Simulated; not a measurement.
Band offset of GaP/BeTe (110) on GaP by the potential line-up, from a (110) superlattice of 7 layers of GaP and 11 of BeTe (both in the zinc blende type), in-plane lattice that of GaP; the cell holds Ga7P7Be11Te11. Offsets are the edge of BeTe less that of GaP.

Methods: PBE (plane waves to 420 eV, PAW); HSE06 (plane waves to 420 eV, PAW). Geometries and values that name no level are of the first. Scalar-relativistic, without spin–orbit coupling; with elements this heavy it can move edges by tenths of an eV. Its k-point mesh 6×5×1, Fermi–Dirac width 0.01 eV. HSE06 ran on meshes of its own (5×4×5); its edges and gaps are taken over the mesh and over extra points off it, mostly where PBE has its edges.

| quantity (eV) | GaP | BeTe |
|---|---|---|
| valence edge over the bulk's mean potential (HSE06) | 2.932 | 0.929 |
| conduction edge over the same (HSE06) | 5.257 | 3.163 |

In the superlattice the mean electrostatic potential energy in BeTe lies +2.246 eV against that in GaP (PBE).

Problem. Work out the offsets and the type of alignment.

Solution. Valence: 0.929 − (2.932) + (+2.246) = +0.243 eV. Conduction: 3.163 − (5.257) + (+2.246) = +0.152 eV. The junction is type II (staggered).
